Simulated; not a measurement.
Base system: AlN in the zinc blende structure (space group F-43m, No. 216).

```xyz
2
Lattice="0.0000 2.1848 2.1848 2.1848 0.0000 2.1848 2.1848 2.1848 0.0000" Properties=species:S:1:pos:R:3 pbc="T T T"
N      3.2772     3.2772     3.2772
Al     0.0000     0.0000     0.0000
```

The other end (x = 1) is GaN in the zinc blende structure (space group F-43m, No. 216): 11.38 Å³/atom, gap 2.17 eV; this end may not be an ambient phase.

Method: r2SCAN (PAW; 500 eV plane waves; no spin-orbit coupling), earlier PAW set.

Ga replaces a fraction x of Al; each row is one arrangement (x, atoms in the cell, starting space group or random), fully relaxed.

One change was made to it. Results:

```json
[
 {"quantity": "valence-band top at Γ (three highest levels, from the VBM)", "base": "–", "after": "0.00, 0.00, -0.35 eV"},
 {"quantity": "volume per atom", "base": "10.43 Å³", "after": "10.66 Å³"},
 {"quantity": "gap character (in this cell's own zone, which can be folded)", "base": "–", "after": "indirect, Γ → F"}
]
```

Which of these changes matches the shifts?
(A) x(Ga) = 0.75, 8 atoms, R3m
(B) x(Ga) = 0.75, 8 atoms, Cm
(C) x(Ga) = 0.667, 6 atoms, P3m1
(D) x(Ga) = 0.25, 8 atoms, R3m

D, x(Ga) = 0.25, 8 atoms, R3m. For comparison, the valence-band top at Γ in the other runs: x(Ga) = 0.75, 8 atoms, Cm gives 0.00, -0.03, -0.07 eV; x(Ga) = 0.667, 6 atoms, P3m1 gives 0.00, 0.00, -0.15 eV; x(Ga) = 0.75, 8 atoms, R3m gives 0.00, 0.00, -0.12 eV.

These are small ordered cells, not random alloys; other orderings at the same x differ. Stability against distortions was not tested. This is not the structure that AlN has at room temperature and ambient pressure. This is not the structure that GaN has at room temperature and ambient pressure. k-point labels follow each cell's own Brillouin zone.
